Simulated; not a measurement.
A periodic model of molten Si24O48Ga: The frame is taken from the liquid, at a set temperature of 3500 K (mean kinetic temperature of the stretch 3209 K), run with the CHGNet potential and a short-range wall. O atoms were pushed apart under 1.9 Å during the dynamics, to hinder bonds among them. The volume is set by the preparation, not predicted. It is a model cell: composition and starting density were chosen by hand, and all elements were melted together. Formal charges leave 3 electrons over. Levels lie close to the Fermi energy in this frame, and no moments were tried. The stretch lasted under a few ps.

```xyz
73
Lattice="10.3184 0.0000 0.0000 0.0000 10.3184 0.0000 0.0000 0.0000 10.3184" Properties=species:S:1:pos:R:3 pbc="T T T"
Si     7.5424     8.8548     1.1559
Si     8.5545     7.1233     9.7577
Si     0.2137     2.5283     8.5828
Si     7.4617     2.0939     7.2603
Si     3.7994     0.7133     5.8056
Si     5.2612     2.9119     9.3068
Si     5.9244     0.3561    10.1829
Si     2.3836     3.4631     0.1626
Si     4.0409     8.8724     0.3960
Si     0.4325     8.6133     7.7611
Si     1.6624     5.4867     2.0504
Si     0.9176     2.8793     2.8663
Si     1.8185     3.1161     6.2495
Si     0.2592     8.3076     1.5904
Si     2.4059     7.9041     6.0015
Si     8.8462     1.1714     3.4128
Si     1.4342     5.0601     4.6330
Si     8.4637     9.6283     5.9860
Si     1.6653     0.1197     9.8129
Si     7.8207     4.3978     3.7950
Si     2.5354     9.2821     3.4228
Si     7.5314     5.2284     0.4435
Si     4.0600     9.1024     8.2787
Si     6.5102     1.7918     4.3651
O      3.1819     0.2520     0.0621
O      3.3417     7.7356     9.4649
O      5.4912     9.6383     1.1658
O      6.5352     3.9029    10.2919
O      0.4134     4.5777     2.5131
O      9.8082     9.5813     6.9549
O      8.7642     2.9587     3.7649
O      7.9197     0.3215     7.1323
O     10.2309     1.4245     2.6879
O      2.5398     4.6789     0.9431
O      9.5691     7.5403     8.5099
O      9.0000     8.1293     1.1021
O      1.8173     9.9777     8.2022
O      2.3540     7.8802     4.4382
O      2.8418     2.0763     6.0320
O      1.0454     3.3979     4.4712
O      7.1575     7.9048     9.7970
O      7.0711     8.0991     2.5791
O      1.8745     4.6035     6.2641
O      6.0677     3.4248     3.5667
O      3.2553     8.5634     2.2889
O      0.7524     9.1102     2.9243
O      5.3037     0.8412     4.9866
O      3.8042     3.4972     9.0714
O      5.2715     9.7301     9.0770
O      8.2698     5.1032     2.3984
O      7.4099     1.1125     3.0796
O      0.8289     6.8266     1.3727
O      0.6663     2.4909     7.0838
O      6.2155     2.6828     8.0120
O      8.7963     5.5102     9.3680
O      5.6569     1.7733    10.1672
O      8.0266     8.0574     5.7715
O      7.3236     2.2272     5.6848
O      4.0222     0.1676     7.2993
O      0.5416     9.0258    10.2369
O      2.8608     5.4721     3.4938
O      8.9490     0.0274     4.7244
O      0.0996     6.2131     4.6629
O      2.1959     2.7688     2.0323
O      7.4504     5.5447     4.7378
O      0.5954     1.2833     9.6083
O      1.3216     7.4948     7.2022
O      1.0211     3.8322     9.4146
O      3.8574     8.1480     6.7925
O      7.4448     0.2748     0.2292
O      2.8863     0.2338     4.3512
O      8.8164     2.7477     8.3377
Ga     8.1613     7.5239     4.1260
```

The numbers are results of PBE, scalar-relativistic without spin-orbit coupling (plane waves to 420 eV, PAW), not measurements. Sampling: the zone centre alone; Fermi-Dirac width 0.1 eV; no spin polarisation, though the count of electrons is odd. One k-point is coarse where levels lie close to the Fermi energy, as here: forces can move by some tenths of an eV/Å on a denser mesh.

Task: What static pressure (without the ions' kinetic part) does the frame have on this sampling and cutoff?

Result: -0.34 GPa

Task: What forces act on the atoms?

Result: 
| atom | Fx | Fy | Fz |
|---|---|---|---|
| Si1 | -4.42 | 0.65 | -1.70 |
| Si2 | 2.47 | -0.88 | -3.52 |
| Si3 | -3.41 | 2.02 | 2.84 |
| Si4 | 5.08 | -2.86 | 1.72 |
| Si5 | 0.64 | 1.43 | -2.86 |
| Si6 | 2.71 | 7.92 | -1.59 |
| Si7 | 2.65 | -7.59 | 3.13 |
| Si8 | -1.45 | -5.77 | -5.31 |
| Si9 | -1.88 | 0.27 | 4.00 |
| Si10 | -4.12 | 2.04 | 4.55 |
| Si11 | 1.05 | 1.59 | 1.08 |
| Si12 | -4.71 | 0.90 | 0.70 |
| Si13 | -3.64 | -1.49 | -1.65 |
| Si14 | 2.47 | 1.20 | -2.74 |
| Si15 | 1.17 | -1.03 | 2.99 |
| Si16 | 5.64 | 3.60 | 4.91 |
| Si17 | -2.28 | 4.24 | -0.89 |
| Si18 | 0.57 | -1.21 | 4.91 |
| Si19 | -2.75 | -3.51 | -1.54 |
| Si20 | -2.09 | -4.38 | -3.50 |
| Si21 | -3.87 | -1.42 | 1.58 |
| Si22 | -0.18 | -3.49 | 0.84 |
| Si23 | -4.19 | -1.86 | -4.52 |
| Si24 | -2.73 | 5.17 | -2.71 |
| O25 | 0.24 | -1.78 | 0.99 |
| O26 | 3.19 | 4.53 | 0.88 |
| O27 | -2.19 | -1.17 | -1.13 |
| O28 | -0.32 | 2.24 | -0.19 |
| O29 | 0.46 | -2.71 | -0.24 |
| O30 | 2.63 | -0.71 | -0.94 |
| O31 | 0.56 | 0.08 | 0.84 |
| O32 | -3.85 | 3.16 | 1.15 |
| O33 | 2.79 | 0.73 | -1.03 |
| O34 | 1.77 | 9.27 | 2.65 |
| O35 | 1.24 | 2.28 | 0.48 |
| O36 | 1.30 | -0.62 | -0.30 |
| O37 | -0.72 | -2.97 | 0.02 |
| O38 | 0.41 | 1.35 | 0.55 |
| O39 | 5.78 | -4.21 | -0.96 |
| O40 | 1.17 | -1.78 | 1.18 |
| O41 | -0.50 | 1.86 | 2.49 |
| O42 | 0.93 | 1.27 | 0.09 |
| O43 | 1.43 | 6.53 | -0.64 |
| O44 | 2.72 | -2.77 | 2.30 |
| O45 | 2.81 | -0.30 | -5.35 |
| O46 | 0.84 | 0.54 | -0.58 |
| O47 | -1.35 | 0.09 | 0.56 |
| O48 | -1.51 | -0.46 | 1.71 |
| O49 | 0.73 | -1.48 | -0.79 |
| O50 | -1.16 | 0.45 | -3.89 |
| O51 | -7.60 | -2.08 | -1.36 |
| O52 | 1.85 | -1.76 | 1.08 |
| O53 | -0.37 | -1.11 | -0.50 |
| O54 | -1.70 | 0.06 | -0.93 |
| O55 | -2.28 | -0.24 | 3.36 |
| O56 | -2.58 | 1.91 | 3.50 |
| O57 | -0.53 | 2.26 | 1.09 |
| O58 | 0.35 | 1.02 | 0.22 |
| O59 | 0.24 | 0.66 | -1.09 |
| O60 | 3.09 | 2.44 | 2.67 |
| O61 | -5.00 | -0.64 | -0.29 |
| O62 | 1.23 | 2.88 | -5.36 |
| O63 | 3.51 | -2.33 | 0.24 |
| O64 | 1.94 | -2.68 | -2.33 |
| O65 | 0.25 | 3.29 | 1.96 |
| O66 | -0.72 | 1.57 | 0.18 |
| O67 | 3.55 | -2.08 | -3.41 |
| O68 | 0.39 | -2.51 | 0.13 |
| O69 | -0.83 | -0.21 | 0.17 |
| O70 | 3.80 | -3.26 | 1.69 |
| O71 | 0.38 | -0.40 | 1.41 |
| O72 | 0.06 | -1.54 | -1.24 |
| Ga73 | -1.18 | -4.24 | -1.77 |
(forces in eV/Å)
